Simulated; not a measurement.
# A computed series for Al: response to strain

Consider Al in the fcc (Cu type) structure (space group Fm-3m, No. 225; a = 3.9937 Å; relaxed with 0.1 eV smearing). Axes: x, y, z lie along the cube axes.

Strains are applied to the cell and any free atomic positions relax.

Level of theory: r2SCAN, PAW, cutoff 500 eV, without spin-orbit coupling.

Candidates:
(a) uniaxial strain ε_zz = −1.00 %
(b) uniaxial strain ε_zz = −3.00 %
(c) uniaxial strain ε_zz = −1.50 %
(d) uniaxial strain ε_zz = −2.50 %

Notes on the quantities. energy relative to the base: free energy F.

Problem. Order them by energy relative to the base, lowest first.

Solution. (a) uniaxial strain ε_zz = −1.00 % (+0.7 meV/atom), (c) uniaxial strain ε_zz = −1.50 % (+1.5 meV/atom), (d) uniaxial strain ε_zz = −2.50 % (+4.5 meV/atom), (b) uniaxial strain ε_zz = −3.00 % (+6.6 meV/atom)

Stability against distortions was not tested.
